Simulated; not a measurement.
# Response to strain in ZrO2

Consider ZrO₂ (space group Pca2_1, No. 29; a = 5.3238 Å, b = 5.0981 Å, c = 5.1281 Å).

Strains are applied to the cell and any free atomic positions relax.

All numbers come from PBE, scalar-relativistic without spin-orbit coupling.

Notes on the quantities. energy relative to the base: free energy F.

```json
[
 {"isotropic strain (%)": "-2.92", "energy relative to the base (meV/atom)": "57.3"},
 {"isotropic strain (%)": "-0.45", "energy relative to the base (meV/atom)": "1.3"},
 {"isotropic strain (%)": "0", "energy relative to the base (meV/atom)": "0.0"},
 {"isotropic strain (%)": "0.3", "energy relative to the base (meV/atom)": "?"},
 {"isotropic strain (%)": "0.45", "energy relative to the base (meV/atom)": "1.2"}
]
```

**Question.** Fit ΔE = Aε² + Bε³ (ε in %) to the rows shown and predict the withheld row.

**Answer.** Least squares on the printed values gives A = 6.15 and B = -0.20 meV/atom (largest residual 0.0 meV/atom); this predicts 0.5 meV/atom, and the run gives 0.5 meV/atom, in agreement.

No phonon test of stability was made. This is not the structure that ZrO2 has at room temperature and ambient pressure.
